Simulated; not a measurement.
System: interstitial H in rhombohedral LaAlO3 (charge state +1). Computed with PBE, PAW (plane waves to 420 eV).

Settings: 120 host sites, the relaxed PBE lattice, the Γ point alone, smearing 0.01 eV, spin-restricted, no image-charge correction. Static, classical nuclei. Spin-orbit coupling is left out. The charge state is imposed; whether it is stable for some Fermi level was not computed. Sites that were not tried may lie lower.

Barriers: single points on a 2×2×2 k-point mesh shifted by half a step along c at the bands' geometries.

The step: one H atom jumps by itself. Atoms about the jump, Cartesian Å from the middle of the jump, before and after:

```json
[
 {"atom": "H1", "x0": "0.11", "y0": "0.06", "z0": "0.63", "x1": "-0.11", "y1": "-0.06", "z1": "-0.63"},
 {"atom": "O2", "x0": "0.36", "y0": "-0.62", "z0": "-0.05", "x1": "0.36", "y1": "-0.62", "z1": "0.05"},
 {"atom": "Al3", "x0": "1.64", "y0": "0.43", "z0": "-1.15", "x1": "1.74", "y1": "0.44", "z1": "-1.15"},
 {"atom": "O4", "x0": "1.31", "y0": "1.88", "z0": "0.06", "x1": "1.36", "y1": "1.92", "z1": "0.01"},
 {"atom": "O5", "x0": "0.12", "y0": "0.98", "z0": "-2.20", "x1": "0.04", "y1": "0.86", "z1": "-2.04"},
 {"atom": "Al6", "x0": "-1.25", "y0": "-1.28", "z0": "1.15", "x1": "-1.19", "y1": "-1.21", "z1": "1.15"},
 {"atom": "La7", "x0": "-1.19", "y0": "2.04", "z0": "-0.04", "x1": "-1.17", "y1": "2.05", "z1": "0.04"},
 {"atom": "O8", "x0": "-2.34", "y0": "-0.22", "z0": "-0.01", "x1": "-2.28", "y1": "-0.19", "z1": "-0.06"},
 {"atom": "O9", "x0": "-0.76", "y0": "0.39", "z0": "2.04", "x1": "-0.91", "y1": "0.38", "z1": "2.20"},
 {"atom": "La10", "x0": "-1.15", "y0": "-1.17", "z0": "-2.23", "x1": "-1.22", "y1": "-1.29", "z1": "-2.32"},
 {"atom": "La11", "x0": "1.73", "y0": "0.42", "z0": "2.32", "x1": "1.59", "y1": "0.41", "z1": "2.23"},
 {"atom": "O12", "x0": "3.07", "y0": "-0.20", "z0": "-0.02", "x1": "3.11", "y1": "-0.16", "z1": "-0.04"},
 {"atom": "O13", "x0": "1.82", "y0": "-1.14", "z0": "-2.21", "x1": "1.85", "y1": "-1.17", "z1": "-2.18"},
 {"atom": "O14", "x0": "-1.41", "y0": "-2.78", "z0": "0.04", "x1": "-1.36", "y1": "-2.75", "z1": "0.02"},
 {"atom": "O15", "x0": "0.08", "y0": "-2.19", "z0": "2.18", "x1": "0.08", "y1": "-2.15", "z1": "2.21"},
 {"atom": "La16", "x0": "1.62", "y0": "-2.82", "z0": "0.01", "x1": "1.63", "y1": "-2.82", "z1": "-0.01"},
 {"atom": "O17", "x0": "-2.58", "y0": "1.38", "z0": "-2.19", "x1": "-2.64", "y1": "1.36", "z1": "-2.25"},
 {"atom": "O18", "x0": "0.14", "y0": "2.97", "z0": "2.25", "x1": "0.10", "y1": "2.93", "z1": "2.19"},
 {"atom": "O19", "x0": "2.84", "y0": "1.42", "z0": "-2.18", "x1": "2.80", "y1": "1.42", "z1": "-2.26"},
 {"atom": "Al20", "x0": "-1.12", "y0": "1.95", "z0": "-3.31", "x1": "-1.13", "y1": "1.92", "z1": "-3.27"},
 {"atom": "Al21", "x0": "1.57", "y0": "3.49", "z0": "1.10", "x1": "1.59", "y1": "3.50", "z1": "1.10"},
 {"atom": "Al22", "x0": "-3.82", "y0": "0.38", "z0": "-1.10", "x1": "-3.81", "y1": "0.39", "z1": "-1.10"}
]
```

Task: Where do these atoms stand at the saddle point, and how high is it?

Result: 
```csv
atom,x,y,z
H1,0.06,0.16,-0.12
O2,0.35,-0.75,0.04
Al3,1.74,0.42,-1.21
O4,1.28,1.82,0.05
O5,0.10,0.91,-2.12
Al6,-1.21,-1.24,1.16
La7,-1.24,2.09,0.01
O8,-2.28,-0.20,-0.05
O9,-0.88,0.38,2.15
La10,-1.16,-1.21,-2.24
La11,1.61,0.39,2.24
O12,3.10,-0.19,-0.06
O13,1.87,-1.14,-2.23
O14,-1.41,-2.79,0.05
O15,0.05,-2.19,2.25
La16,1.65,-2.85,-0.01
O17,-2.61,1.37,-2.22
O18,0.10,2.94,2.21
O19,2.83,1.45,-2.23
Al20,-1.12,1.92,-3.29
Al21,1.56,3.47,1.09
Al22,-3.81,0.38,-1.10
```
It lies 0.20 eV above the start and 0.20 eV above the end. The check of the saddle point's order was inconclusive.
